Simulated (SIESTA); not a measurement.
## Converging the k-point mesh: SnO (P4mm, 4 atoms in the cell)

```yaml
crystal:
  lattice:
    - [3.78100, 0.00000, 0.00000]
    - [0.00000, 3.78100, 0.00000]
    - [0.00000, 0.00000, 4.81580]
  atoms:
    - { symbol: Sn, position: [0.50000, 0.00000, 0.77238] }
    - { symbol: Sn, position: [0.00000, 0.50000, 0.23800] }
    - { symbol: O, position: [0.50000, 0.50000, 0.00000] }
    - { symbol: O, position: [0.00000, 0.00000, 0.00000] }
```

Method of the run: GGA PBEsol, numerical atomic orbitals DZP, PseudoDojo PBEsol standard norm-conserving potentials (rewritten from UPF to PSML) run with SIESTA.

Base settings: XC.functional = GGA; XC.authors = PBEsol; potentials = PseudoDojo PBEsol standard; PAO.BasisSize = DZP; PAO.EnergyShift = 0.01 Ry; MeshCutoff = 400 Ry; kgrid.MonkhorstPack = 3 3 3; OccupationFunction = FD; ElectronicTemperature = 20 meV; MaxSCFIterations = 150.

The second cell is the first with its lattice scaled by 0.98.

Only quantities that move along the ladder and can be compared are tabulated.

Core times come from one kind of shared machine, to one figure; runs under 30 s give none.

The starting cell has typed, rounded lattice constants, without a prior relaxation at this level. Its lattice was rescaled by up to half a per cent. One atom was moved a little off its site on purpose. Values carry the incompleteness of an atom-centred basis. In the base run, with a pressure of about 5 GPa the cell is away from its equilibrium volume at this level. In the base run, forces exceed 1 eV/Å.

Steps (kgrid.MonkhorstPack): 2 2 1; 2 2 2; 3 3 2; 3 3 3; 4 4 3; 5 5 4; 6 6 5; 7 7 6; 8 8 6; 8 8 7; 9 9 7; 10 10 8; 11 11 9; 13 13 10; 14 14 11; 15 15 12; 17 17 13; 19 19 15.

Question: What is the coarsest kgrid.MonkhorstPack that holds the pressure within 1 GPa of the last step, with all finer ones?

Answer: 2 2 2, at about 0.1 of the last step's time; the step before is off by 1.9 GPa.

Question: What is the coarsest kgrid.MonkhorstPack that holds the forces within 0.01 eV/Å of the last step, with all finer ones?

Answer: 4 4 3, at about 0.1 of the last step's time; the step before is off by 0.074 eV/Å.

| kgrid.MonkhorstPack | free energy less the last step's (meV/atom) | energy of the compressed cell less the first (meV/atom) | pressure (GPa) | largest difference of a force vector from the last step's (eV/Å) | gap on the mesh (eV) | core time / last (rough) |
|---|---|---|---|---|---|---|
| 2 2 1 | 11.53 | 41.21 | 3.44 | 0.509 | 0.116 | 0.2 |
| 2 2 2 | -20.25 | 49.52 | 4.53 | 0.306 | 0.111 | 0.1 |
| 3 3 2 | 2.73 | 56.98 | 5.11 | 0.023 | 1.157 | – |
| 3 3 3 | -2.69 | 56.63 | 5.04 | 0.074 | 1.162 | 0.1 |
| 4 4 3 | 2.53 | 58.73 | 5.42 | 0.007 | 0.150 | 0.1 |
| 5 5 4 | 0.76 | 59.15 | 5.38 | 0.008 | 0.573 | – |
| 6 6 5 | 0.07 | 58.28 | 5.33 | 0.002 | 0.145 | 0.1 |
| 7 7 6 | -0.02 | 58.76 | 5.34 | 0.001 | 0.349 | 0.1 |
| 8 8 6 | 0.00 | 58.38 | 5.33 | 0.003 | 0.107 | 0.2 |
| 8 8 7 | 0.00 | 58.44 | 5.33 | 0.003 | 0.107 | 0.2 |
| 9 9 7 | 0.01 | 58.72 | 5.34 | 0.000 | 0.243 | 0.3 |
| 10 10 8 | 0.00 | 58.60 | 5.33 | 0.002 | 0.093 | 0.2 |
| 11 11 9 | 0.00 | 58.70 | 5.34 | 0.000 | 0.194 | 0.3 |
| 13 13 10 | 0.00 | 58.70 | 5.34 | 0.000 | 0.173 | 0.3 |
| 14 14 11 | 0.00 | 58.70 | 5.34 | 0.001 | 0.104 | 0.5 |
| 15 15 12 | 0.00 | 58.70 | 5.34 | 0.000 | 0.158 | 0.4 |
| 17 17 13 | 0.00 | 58.70 | 5.34 | 0.000 | 0.142 | 0.8 |
| 19 19 15 | 0.00 | 58.70 | 5.34 | 0.000 | 0.129 | 1 |

The energy difference between the two cells stays within 1 meV/atom of the last step's from 4 4 3 on, the total only from 5 5 4 on: much of the error is common to both cells and cancels.

The gap on the mesh jumps up and down from mesh to mesh; it is no smooth measure of convergence.
